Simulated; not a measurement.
The parent structure is HgSe in the zinc blende structure (space group F-43m, No. 216; a = 6.1332 Å). Axes: x, y, z lie along the cube axes.

All numbers come from PBEsol (PAW; 420 eV plane waves; scalar-relativistic without spin-orbit coupling), earlier PAW set.

Before the change:

The shortest interatomic distance is 2.656 Å. The pressure is 0.0 GPa and the band gap is zero.

It is then changed as follows: uniaxial strain ε_zz = +0.62 %, all other strain components held at zero; the atoms relax in the strained cell.

Task: How does this affect the shortest interatomic distance?

Result: The shortest interatomic distance grows by 0.005 Å, from 2.656 Å to 2.661 Å.

Task: What does the calculation give for the energy relative to the base after the change?

Result: The energy stays essentially unchanged.

Task: Predict the new pressure.

Result: The pressure (mean of the normal stresses, compression positive) goes from zero to -0.3 GPa.

Task: Estimate the effect on the band gap.

Result: The band gap is still zero.

The mesh was chosen for an insulator and is coarse for the gapless case. With Hg present, leaving out spin-orbit coupling can change the band edges. No phonon test of stability was made. All final runs are without spin polarisation. Unstrained zinc blende HgSe is known as a semimetal with inverted bands, so its zero gap is a property of the material.
